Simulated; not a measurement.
# Worked example: self-consistent single point of AgI (P6_3mc, 4 atoms in the cell) in the unnamed code

Method: PBE, PAW files (plane waves; the unnamed code).

The input file:

Unnamed-code input:
```yaml
# AgI
crystal:
  lattice:
    - [4.59706700, 0.00000000, 0.00000000]
    - [-2.29853400, 3.98117700, 0.00000000]
    - [0.00000000, 0.00000000, 7.45304400]
  atoms:
    - { symbol: Ag, position: [0.33333300, 0.66666700, 0.00098000] }
    - { symbol: Ag, position: [0.66666700, 0.33333300, 0.50098000] }
    - { symbol: I, position: [0.33333300, 0.66666700, 0.37892000] }
    - { symbol: I, position: [0.66666700, 0.33333300, 0.87892000] }
basis:
  ecutwfc: 420.0
kpoints:
  mp_grid: { grid: [4, 4, 3] }
hamiltonian:
  xc: pbe
  pseudopotentials: { paw: { folder: ./paw }, kind: paw }
scf:
  occupations: { method: fixed }
output:
  forces: true
  eigenvalues: true
  stress: true
```

The program printed (abridged):

```
WARN the atoms were moved onto the symmetric positions of the space group found under crystal.symmetry.tolerance 1.0e-5 (fractional …
WARN dft: RAYON_NUM_THREADS=1 ignored (pool sized by the plan → 1); use --threads N
Pseudopotentials: kind: paw
Pseudopotential: Ag, paw, valence charge 19
Pseudopotential: I, paw, valence charge 17
Crystal: 4 atoms, lattice volume = 136.404 Å³
Basis set: ecut = 420 eV, 2719 PW (Γ), exchange–correlation on 64×64×100 points (8 copies of the dense FFT grid, shifted against one another)
Bands: 44, of which v1, the nominal top of the filled ones, is band 36 counted from 1 (35 counted from 0)
Symmetry: 12 space group operations
Space group: P63mc (ITA 186), of the structure as read, at distance tolerance 5.1e-5 Å
k-points: 8 of 48 (time reversal used)
Initial density: superposition of atomic densities (chi_scale 0.1, normalization cell, long waves kept (reshape's long-wave potential 0.00 eV rms))
Initial wavefunctions: pseudopotential atomic-orbital guess
Eigensolver: davidson
Functional: x = pbe(κ = 0.804, μ = 0.2195149727645171), c = pbe(β = 0.06672455060314922)
SCF iter   1: F=—  HF=-30209.793096 eV  |F-HF|=—  |Δ(HF+E_count)|=         —  Δρ=4.68e-2  dr2=4.65e0  ethr=3.10e-3  ⟨swp⟩=5.0  Hψ=1145  notcnv=0  defer=43
all-band conjugate gradients solve this SCF's bands
preconditioner: auto → Resta (q_TF=auto, 2.453 Å⁻¹)
SCF iter   2: F=—  HF=-30208.347663 eV  |F-HF|=—  |Δ(HF+E_count)|=    1.45e0  Δρ=1.35e-2  dr2=3.80e-1  ethr=3.10e-3  ⟨swp⟩=4.0  Hψ=751  notcnv=0  defer=47
SCF iter   3: F=—  HF=-30208.262408 eV  |F-HF|=—  |Δ(HF+E_count)|=   8.53e-2  Δρ=4.89e-3  dr2=4.56e-2  ethr=5.28e-4  ⟨swp⟩=3.4  Hψ=535  notcnv=0  defer=48
SCF iter   4: F=—  HF=-30208.267838 eV  |F-HF|=—  |Δ(HF+E_count)|=   5.43e-3  Δρ=1.53e-3  dr2=4.04e-3  ethr=6.34e-5  ⟨swp⟩=3.0  Hψ=522  notcnv=0  defer=48
SCF iter   5: F=—  HF=-30208.269555 eV  |F-HF|=—  |Δ(HF+E_count)|=   1.72e-3  Δρ=4.79e-4  dr2=6.64e-4  ethr=5.61e-6  ⟨swp⟩=2.0  Hψ=493  notcnv=0  defer=48
SCF iter   6: F=—  HF=-30208.269754 eV  |F-HF|=—  |Δ(HF+E_count)|=   1.99e-4  Δρ=2.01e-4  dr2=1.28e-4  ethr=9.23e-7  ⟨swp⟩=2.0  Hψ=573  notcnv=0  defer=48
SCF iter   7: F=—  HF=-30208.269950 eV  |F-HF|=—  |Δ(HF+E_count)|=   1.96e-4  Δρ=5.23e-5  dr2=4.05e-6  ethr=1.77e-7  ⟨swp⟩=2.0  Hψ=493  notcnv=0  defer=48
SCF iter   8: F=—  HF=-30208.269910 eV  |F-HF|=—  |Δ(HF+E_count)|=   4.03e-5  Δρ=1.10e-5  dr2=2.28e-7  ethr=5.62e-9  ⟨swp⟩=2.0  Hψ=496  notcnv=0  defer=48
SCF iter   9: F=-30208.269910 eV  HF=-30208.269910 eV  |F-HF|=6.66e-8  |Δ(HF+E_count)|=   6.64e-7  Δρ=2.83e-6  dr2=1.93e-8  ethr=1.39e-10  ⟨swp⟩=15.9  Hψ=2090  notcnv=0
SCF 1 converged in 9 iterations: F = -30208.269910 eV  dr2 = 1.93e-8
SCF converged after 9 iterations
Free energy (F): -30208.269910 eV
Harris-Foulkes:  -30208.269910 eV  (|F-HF|=6.66e-8)
Internal energy: -30208.269910 eV  (E = F + TS)
E sigma→0 (E₀):  -30208.269910 eV
Fermi energy:    6.899903 eV
--- Per-component energies (eV) ---
  E_band       = -1554.011549
  E_kinetic    = 1256.380426
  E_local      = -11163.131880  (includes V_loc(G=0)·N_el)
  E_nonlocal   = 296.898277
  E_hartree    = 5170.422494
  E_xc         = -531.995654
  E_vxc        = -622.036590  (∫ρ·V_xc dr)
  E_paw        = -17482.156961  (= ΣΔE_a)
  E_vpaw       = -1662.960010  (= ΣTr[D̂ρ^β])
  E_aug_tail   = -0.004180  (compensation charges beyond the density's cutoff)
  E_ewald      = -7754.682432
  E_smearing   = -0.000000  (= −TS)
  E_closure    = 0.000000  (closes the sum)
  Σ components = -30208.269910   (vs F -30208.269910, Δ=0.00e0)
--- Forces (eV/Å), atoms counted from 1 ---
  atom   1  Ag     0.00000000    -0.00000000     0.02421596
  atom   2  Ag    -0.00000000     0.00000000     0.02421596
  atom   3  I      0.00000000    -0.00000000    -0.02421406
  atom   4  I     -0.00000000     0.00000000    -0.02421406
  max |Σ_I F_I| component: 3.80e-6 eV/Å
--- Stress (GPa, compression-positive) ---
        2.129391       0.000000       0.000000
        0.000000       2.129391      -0.000000
        0.000000      -0.000000       2.083740
  P = ⅓ Tr σ = 2.1142 GPa (21.142 kbar)
  The stress holds the Pulay correction. Without it, at fixed plane waves, as pw.x and ABINIT print it: P = 2.0779 GPa
--- Band table (eV; the first three rows and the last of 8) ---
  k-point 0: bands = ["-83.6819", "-83.6819", "-47.1935", "-47.1935", "-47.1935", "-47.1935", "-47.1920", "-47.1919", "-37.9267", "-37.9267", "-37.9267", "-37.9267", "-37.9267", "-37.9265", "-37.9233", "-37.9233", "-37.9232", "-37.9232", "-5.9344", [...]
  k-point 1: bands = ["-83.6819", "-83.6819", "-47.1935", "-47.1935", "-47.1935", "-47.1935", "-47.1920", "-47.1919", "-37.9267", "-37.9267", "-37.9267", "-37.9267", "-37.9266", "-37.9265", "-37.9233", "-37.9233", "-37.9232", "-37.9232", "-5.8616", [...]
  k-point 2: bands = ["-83.6819", "-83.6819", "-47.1936", "-47.1935", "-47.1935", "-47.1935", "-47.1920", "-47.1919", "-37.9269", "-37.9268", "-37.9267", "-37.9267", "-37.9266", "-37.9265", "-37.9233", "-37.9233", "-37.9232", "-37.9232", "-5.8038", [...]
  k-point 7: bands = ["-83.6819", "-83.6819", "-47.1936", "-47.1936", "-47.1935", "-47.1935", "-47.1919", "-47.1919", "-37.9270", "-37.9269", "-37.9268", "-37.9268", "-37.9265", "-37.9265", "-37.9232", "-37.9232", "-37.9232", "-37.9232", "-5.6160", [...]
```

The run converged in 9 iterations.

The starting cell comes from a database of computed structures (which also holds hypothetical and non-ambient phases and stackings), without a prior relaxation at this level. Its lattice was rescaled by a random factor within 2.5 % of one. Spin-orbit coupling is off. The unnamed code's pressure includes its estimate of the finite-basis (Pulay) stress.
